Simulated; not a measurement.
Cl on the 1x1 (110) surface of bcc Ta, one in a 1x1 cell, energies for each (7.8 Å²). Energies are against ½ Cl2(g), without zero-point or thermal terms; each row is named by its start.

All values below come from PBE (plane waves to 420 eV, PAW).

Model: 4-atom slab, 6.8 Å thick at the start under the adsorbate (thin: gaps and levels are the slab's own), 10x10x1 mesh, Fermi-Dirac 0.1 eV, dipole correction, 2 atoms held, the rest relaxed; each run with such symmetry as its start has; no spin, no spin-orbit, no U, no dispersion correction.

A negative adsorption energy means that the adsorbate is more stable on the surface than in its reference. Heights count from the host atoms within 0.3 Å of the top one. "Bonded to" counts neighbours by a loose distance limit: at both bridges, two of the four Ta are nearest and the other two lie clearly farther away.

| starting site | E_ads (eV) | height (Å) | nearest host atom (Å) | bonded to | Δ work function (eV) | lateral drift (Å) |
|---|---|---|---|---|---|---|
| top Ta | -1.51 | 2.26 | Ta 2.26 | Ta | ___ | 0.0 |
| hollow Ta-Ta-Ta | -2.37 | 1.82 | Ta 2.48 | 3 Ta | -0.92 | 0.0 |
| bridge Ta-Ta (span 2.9 Å) | ___ | 1.99 | Ta 2.46 | 4 Ta | -0.19 | 0.0 |
| bridge Ta-Ta (span 3.3 Å) | ___ | 1.91 | Ta 2.53 | 4 Ta | -0.48 | 0.0 |

What belongs in the gaps?


- top Ta, Δ work function (eV): 0.74
- bridge Ta-Ta (span 2.9 Å), E_ads (eV): -2.06
- bridge Ta-Ta (span 3.3 Å), E_ads (eV): -1.96
